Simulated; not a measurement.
## Response to strain in SnTe

Take SnTe in the rock salt structure (space group Fm-3m, No. 225; a = 6.3697 Å) as the base. Axes: x, y, z lie along the cube axes.

Strains are applied to the cell and any free atomic positions relax.

Level of theory: r2SCAN, no spin-orbit coupling.

Notes on the quantities. energy relative to the base: free energy F; pressure: mean of the normal stresses, compression positive.

| case | energy relative to the base | band gap | shortest interatomic distance | pressure |
|---|---|---|---|---|
| base | 0 meV/atom | 0.13 eV | 3.185 Å | 0.0 GPa |
| uniaxial strain ε_zz = −3.00 % | +13 meV/atom | zero | 3.089 Å | 1.6 GPa |
| uniaxial strain ε_zz = −2.50 % | +8.8 meV/atom | zero | 3.105 Å | 1.3 GPa |
| uniaxial strain ε_zz = −2.00 % | +5.5 meV/atom | zero | 3.121 Å | 1.0 GPa |
| uniaxial strain ε_zz = −1.50 % | +3.0 meV/atom | 0.06 eV | 3.137 Å | 0.72 GPa |
| uniaxial strain ε_zz = −1.00 % | +1.3 meV/atom | 0.09 eV | 3.153 Å | 0.47 GPa |
| uniaxial strain ε_zz = −0.50 % | +0.3 meV/atom | 0.11 eV | 3.169 Å | 0.23 GPa |

Spin-orbit coupling, left out here, matters for these gaps: real rock salt SnTe has inverted band edges at L, so its gap can change with strain in the opposite direction to the one in the table. No phonon test of stability was made. The final runs are not spin-polarised. Gaps under 0.05 eV, about the width of the smearing, are given as zero. The zero or small gap of SnTe can change with the level of theory.
